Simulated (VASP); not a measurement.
Zr: energy against the displacement of an atom

Zr (hcp, P6_3/mmc, 21.783 Å³/atom and stress up to 0.21 GPa in the relaxed cell, c along z) under a displacement u of the Zr atom at (1.571, -0.907, 3.820) Å, one of 2 in the cell, and of all its periodic images, along (1, 0, 0). LDA in VASP (plane waves, PAW), 480 eV, 18×18×10 Γ-centred mesh, Methfessel-Paxton smearing 0.10 eV; the cell and the other atoms are held. Against the start cell, which lies near the measured one, the relaxed cell differs by -6.4 % in volume and -1.1 % in c; the values below rest on it.

Here q stands for square of the displacement and y for E less E0.

```
square of the displacement (Å²)  E less E0 (meV/cell)
-------------------------------  --------------------
0.0000                                            0.0
0.0004                                            0.1
0.0016                                            0.3
0.0049                                            0.9
0.0324                                              ?
```

Taking a straight line for y over the 4 complete rows: Means: q 0.0017250, y 0.33. About the means, the sum of products is 0.0026875 and the sum of squares of q is 1.4827e-5; the slope is their ratio. Least squares gives y = 0.01 + 181·q. Residuals (row less fit): -0.01, 0.02, 0.00, 0.00; standard error 0.01 (degrees of freedom: 2). The runs give the same energy for u and −u. Twice the slope is the force constant of this zone-centre displacement, 0.362 ± 0.008 eV/Å².

Task: What does the fit predict for y at q = 0.0324, and how far is the calculated value from it?

Result: y = 0.01 + 181 × 0.0324 = 5.87 meV/cell. The calculation gives 7.8 meV/cell, 1.93 meV/cell above the prediction (24.7 % of the range of y in the table). The row lies outside the fitted rows, so this is an extrapolation. The scatter of the fitted rows lies at the last printed digit.

A polynomial of degree 2 through the 6 other runs of the series gives 8.5 there. In a metal these values are sensitive to mesh and smearing; energies are taken to zero smearing, stresses follow the free energy. The runs aren't spin-polarised. Rows are the converged runs of the series near zero and its far end, less any whose ions stayed unrelaxed beside relaxed ones; series whose fitted rows scatter by over a few per cent of the range, as at a crossing or softening among them, aren't shown in this form. Most that stay on the fit to the last digits aren't either.
